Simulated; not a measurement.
Si0.25Ge0.75 (zinc blende type, (110) cell of 16 atoms) strained to Si (held in plane at the lattice of Si; the alloy is one fixed pattern in a 16-atom cell, repeated, and so ordered), space group Pm.

The geometry comes from a PBE relaxation.

```yaml
crystal:
  lattice:
    - [7.73808, 0.00000, 0.00000]
    - [0.00000, 10.93470, 0.00000]
    - [0.00000, 0.00000, 4.09421]
  atoms:
    - { symbol: Ge, position: [0.99926, 0.00004, 0.00000] }
    - { symbol: Ge, position: [0.99619, 0.49868, 0.00000] }
    - { symbol: Ge, position: [0.50083, 0.99482, 0.00000] }
    - { symbol: Ge, position: [0.50386, 0.49729, 0.00000] }
    - { symbol: Ge, position: [0.25181, 0.13051, 0.00000] }
    - { symbol: Ge, position: [0.25121, 0.62739, 0.00000] }
    - { symbol: Ge, position: [0.74824, 0.13095, 0.00000] }
    - { symbol: Si, position: [0.74878, 0.62675, 0.00000] }
    - { symbol: Si, position: [0.25070, 0.24847, 0.50000] }
    - { symbol: Ge, position: [0.25395, 0.75052, 0.50000] }
    - { symbol: Si, position: [0.74931, 0.24747, 0.50000] }
    - { symbol: Ge, position: [0.74590, 0.74509, 0.50000] }
    - { symbol: Ge, position: [0.99902, 0.37373, 0.50000] }
    - { symbol: Ge, position: [0.99818, 0.87737, 0.50000] }
    - { symbol: Ge, position: [0.50097, 0.37389, 0.50000] }
    - { symbol: Si, position: [0.50178, 0.87705, 0.50000] }
```

Computed with HSE06 (plane waves to 420 eV, PAW). Scalar-relativistic, without spin–orbit coupling. Its k-point mesh 2×2×4, Fermi–Dirac width 0.01 eV. HSE06 ran on meshes of its own (2×2×4); its edges and gaps are taken over the mesh and over extra points off it, mostly where PBE has its edges.

Question: List the levels next to the gap at (0.000, 0.000, 0.045) of this cell's own (folded) zone, from the top of the valence band (the table ends after a fixed count of bands, which can cut a degenerate set).

Answer: 
```tsv
band	E − E_v (eV)
v4	-1.656
v3	-0.827
v2	-0.196
v1	-0.013
c1	0.570
c2	0.740
c3	0.889
c4	1.185
```
